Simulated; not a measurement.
Unnamed-code run on TlRh3 (P6_3/mmc, 8 atoms in the cell): self-consistent single point.

Computed with PBEsol with spin-orbit coupling, PAW files made with PBE (plane waves; the unnamed code).

```xyz
8
Lattice="5.7120 0.0000 0.0000 -2.8560 4.9467 0.0000 0.0000 0.0000 4.5713" Properties=species:S:1:pos:R:3 pbc="T T T"
Tl     2.8560     1.6489     1.1428
Tl     0.0000     3.2978     3.4285
Rh     1.3749     0.7938     3.4285
Rh     1.4811     4.1529     1.1428
Rh     0.0000     1.5876     1.1428
Rh     2.8560     3.3591     3.4285
Rh     4.3371     0.7938     3.4285
Rh    -1.4811     4.1529     1.1428
```

Reference input (self-consistent single point, DFT, PBEsol, plane waves, PAW files made with PBE): kpoints.mp_grid.grid = 5 5 5; hamiltonian.xc = pbesol; hamiltonian.pseudopotentials = {kind: paw} (the program's default PAW files); scf.occupations.method = fermi_dirac; scf.occupations.width = 0.1 eV. This run's input differs from it in these lines:

Unnamed-code input:
```diff
@@ -18,3 +18,6 @@
   xc: pbesol
-  pseudopotentials: { paw: { folder: ./paw }, kind: paw }
+  pseudopotentials: { paw: { folder: ./paw }, kind: paw_fr }
+magnetization:
+  noncollinear: true
+  spin_orbit: true
 scf:
```

Output (repeated stretches shortened):

```
SCF iter   1: F=—  HF=-60713.953054 eV  |F-HF|=—  |Δ(HF+E_count)|=         —  Δρ=1.27e-1  dr2=2.67e1  dr2_m=0.00e0 (ungated)  ethr=3.10e-3  |M|=0.00e0 ∫|m|=0.00e0 μB  |m|>n=0.0e0 m-floor=0.0e0 τ_xc=0.0e0  β_m=0.30  ⟨swp⟩=5.7  Hψ=5151  notcnv=0  defer=40
all-band conjugate gradients solve this SCF's bands
preconditioner: auto → Kerker (q_TF=auto, 2.724 Å⁻¹)
spin=Noncollinear: Kerker preconditioning applied to the charge; magnetization (m_x, m_y, m_z) channels mix plain (no charge-response kernel on spin).
   [... lines left out ...]
SCF iter   8: F=—  HF=-60707.658535 eV  |F-HF|=—  |Δ(HF+E_count)|=   2.47e-4  Δρ=1.55e-5  dr2=3.19e-7  dr2_m=0.00e0 (ungated)  ethr=2.42e-9  |M|=0.00e0 ∫|m|=0.00e0 μB  |m|>n=0.0e0 m-floor=0.0e0 τ_xc=0.0e0  β_m=0.98  ⟨swp⟩=2.1  Hψ=1633  notcnv=0  defer=126
SCF iter   9: F=-60707.658535 eV  HF=-60707.658535 eV  |F-HF|=1.15e-8  |Δ(HF+E_count)|=   5.00e-8  Δρ=3.83e-6  dr2=1.77e-8  dr2_m=0.00e0 (ungated)  ethr=7.81e-11  |M|=0.00e0 ∫|m|=0.00e0 μB  |m|>n=0.0e0 m-floor=0.0e0 τ_xc=0.0e0  ⟨swp⟩=9.7  Hψ=4422  notcnv=0
SCF 1 converged in 9 iterations: F = -60707.658535 eV  dr2 = 1.77e-8
Magnetization: |M| = 0.0000 μB,  M = (+0.0000, +0.0000, +0.0000) μB
Absolute magnetization: 0.0000 μB (∫|m|)
  site 0: m = (+0.0000, +0.0000, +0.0000) μB, |m| = 0.0000 μB  (R = 1.18 Å)
  site 1: m = (+0.0000, +0.0000, +0.0000) μB, |m| = 0.0000 μB  (R = 1.18 Å)
  site 2: m = (+0.0000, +0.0000, +0.0000) μB, |m| = 0.0000 μB  (R = 1.13 Å)
  site 3: m = (+0.0000, +0.0000, +0.0000) μB, |m| = 0.0000 μB  (R = 1.13 Å)
  site 4: m = (+0.0000, +0.0000, +0.0000) μB, |m| = 0.0000 μB  (R = 1.13 Å)
  site 5: m = (+0.0000, +0.0000, +0.0000) μB, |m| = 0.0000 μB  (R = 1.13 Å)
  site 6: m = (+0.0000, +0.0000, +0.0000) μB, |m| = 0.0000 μB  (R = 1.13 Å)
  site 7: m = (+0.0000, +0.0000, +0.0000) μB, |m| = 0.0000 μB  (R = 1.13 Å)
Free energy (F): -60707.658535 eV
   [... lines left out ...]
Fermi energy:    18.640805 eV
   [... lines left out ...]
  atom   8  Rh    -0.07429191     0.04289245     0.00000000
--- Stress (GPa, compression-positive) ---
       -9.936636       0.000000       0.000000
        0.000000      -9.936636       0.000000
        0.000000       0.000000      -9.232271
  P = ⅓ Tr σ = -9.7018 GPa (-97.018 kbar)
  The stress holds the Pulay correction. Without it, at fixed plane waves, as pw.x and ABINIT print it: P = -9.8194 GPa
```

The run converged in 9 iterations. Against the reference run the pressure goes from -9.32 to -9.70 GPa and the largest force goes from 0.120 to 0.086 eV/Å.

The starting cell comes from a database of computed structures (which also holds hypothetical and non-ambient phases and stackings), without a prior relaxation at this level. With a pressure of about -10 GPa the cell is away from its equilibrium volume at this level. The unnamed code's pressure includes its estimate of the finite-basis (Pulay) stress.
